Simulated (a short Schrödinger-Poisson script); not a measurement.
## MOS inversion layer, ZrO2 on p-type Si(100)

Structure: MOS inversion layer, ZrO2 on p-type Si(100), at 300 K.

| layer | material | thickness (nm) | Na (cm⁻³) |
|---|---|---|---|
| 1 | ZrO2 | 11.8 | - |
| 2 | Si | 1200 | 1.2e17 |

The device is made up for the run: typed textbook-type constants, with dimensions and the other settings drawn at random. ZrO2: permittivity 25, conduction-band edge (eV) 1.45, gap (eV) 5.7, electron mass (mₑ) 0.3. Si: permittivity 11.7, conduction-band edge (eV) 0, gap (eV) 1.124, Nv at 300 K (cm⁻³) 3.1e19.

Channel valleys (confinement mass, in-plane density-of-states mass, number): Δ2 0.916, 0.19, 2; Δ4 0.19, 0.417, 4. At the gate the conduction-band edge of layer 1 lies 2.02 eV − eVg above the Fermi level of the channel; the field vanishes at the back. Gaps are held at their typed values at every temperature. Mesh 0.03 nm at interfaces.

Solved with a short Schrödinger-Poisson script written for these runs: 1D Poisson equation in equilibrium, electrons quantum, Hartree (BenDaniel-Duke, 12 states a valley, the channel's in-plane mass for all, wave functions ending at the dielectric), parabolic valleys, classical holes, full ionisation, no traps, pinning or gate leakage.

```csv
Vg (V),electrons (cm⁻²),C (μF/cm²),Δ2 E0 (meV),Δ2 E1 (meV),Δ4 E0 (meV),Δ4 E1 (meV)
0.4,6.72e7,0.113,309.8,347.4,344.4,406.5
0.5,2.23e9,0.117,218.1,257.4,254.3,319.4
0.6,5.99e10,0.354,131.6,172.9,169.7,237.6
0.7,4.40e11,0.929,77.3,122.7,119.5,190.6
0.8,1.10e12,1.18,50.1,100.8,97.6,171.9
0.9,1.87e12,1.30,32.8,88.9,85.6,162.6
1,2.70e12,1.37,19.9,81.0,77.8,157.1
1.1,3.57e12,1.41,9.4,75.3,72.1,153.5
1.2,4.46e12,1.45,0.5,70.9,67.7,150.8
1.3,5.37e12,1.47,-7.5,67.2,64.0,148.7
1.4,6.30e12,1.49,-14.7,64.0,60.9,147.0
```

Subbands count from the Fermi level.
